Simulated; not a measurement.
```
CELL_PARAMETERS angstrom
      5.73320     0.00000     0.00000
      0.00000     5.73320     0.00000
      0.00000     0.00000    17.57331
ATOMIC_POSITIONS crystal
  Cs 0.00000 0.00000 0.00253
  Cl 0.50000 0.50000 0.99797
  Pb 0.50000 0.50000 0.16080
  Cl 0.50000 0.00000 0.16150
  Cl 0.00000 0.50000 0.16150
  Cs 0.00000 0.00000 0.32512
  Cl 0.50000 0.50000 0.32430
  Pb 0.50000 0.50000 0.48680
  Cl 0.50000 0.00000 0.48529
  Cl 0.00000 0.50000 0.48529
  Cs 0.00000 0.00000 0.65287
  Br 0.50000 0.50000 0.65903
  Pb 0.50000 0.50000 0.83350
  Br 0.50000 0.00000 0.83298
  Br 0.00000 0.50000 0.83298
```

Method: PBE (plane waves to 420 eV, PAW). No spin–orbit coupling; in lead halide perovskites it splits the Pb 6p conduction band and makes the gap far smaller than the one given here. Its k-point mesh 4×4×2, Fermi–Dirac width 0.01 eV.

Task: This cell holds two materials in layers. Name them, and give its gap.

Result: A (001) superlattice of 2 unit cells of CsPbCl3 and 1 of CsPbBr3 (both in the cubic perovskite type), in-plane lattice that of CsPbCl3; the cell holds Cs3Cl6Pb3Br3 (CsPbCl3 and CsPbBr3 held in this type, which need not be the stable form; untilted, as the cell's symmetry holds it, where a distortion can lie lower).
The strain of bulk CsPbBr3 held on this lattice, in plane and along the normal is -4.45 %, then +1.52 %. The PBE gap of the superlattice over the mesh and listed points off it is 1.62 eV.
